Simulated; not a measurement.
**Mn3Sn: Mn → Cd**

Take Mn3Sn (space group P6_3/mmc, No. 194; a = 5.753 Å, c = 4.600 Å; run as a collinear ferromagnet, whereas real Mn3Sn is a noncollinear antiferromagnet) as the base.

Perturbation: every Mn is replaced by Cd, then cell and atoms are relaxed.

Calculations: r2SCAN, scalar-relativistic without spin-orbit coupling. k-mesh 9×9×8 for the changed cell (non-spin-polarised), 10×10×10 for the base (both Γ-centred); smearing 0.05 eV (Fermi–Dirac).

```yaml
volume_per_atom: 23.80 Å³ (base 16.48 Å³)
lattice_parameter_a: 6.225 Å (base 5.753 Å)
space_group: P6_3/mmc (No. 194) (base P6_3/mmc (No. 194))
shortest_interatomic_distance: 3.093 Å (base 2.817 Å)
band_gap: zero (base zero)
```

Final structure:

```
CELL_PARAMETERS angstrom
      6.22511     0.00000     0.00000
     -3.11255     5.39110     0.00000
      0.00000     0.00000     5.67386
ATOMIC_POSITIONS crystal
  Cd 0.83440 0.66880 0.75000
  Cd 0.16560 0.83440 0.25000
  Cd 0.33120 0.16560 0.75000
  Cd 0.16560 0.33120 0.25000
  Cd 0.83440 0.16560 0.75000
  Cd 0.66880 0.83440 0.25000
  Sn 0.33333 0.66667 0.75000
  Sn 0.66667 0.33333 0.25000
```

Cost of the whole job for the changed cell (relaxation, final SCF and bands): around 15 core-minutes (rough).

The base's magnetic state is unchecked against other starts. Swap products start from the parent's structure and symmetry; they can be hypothetical, and stability was not tested.
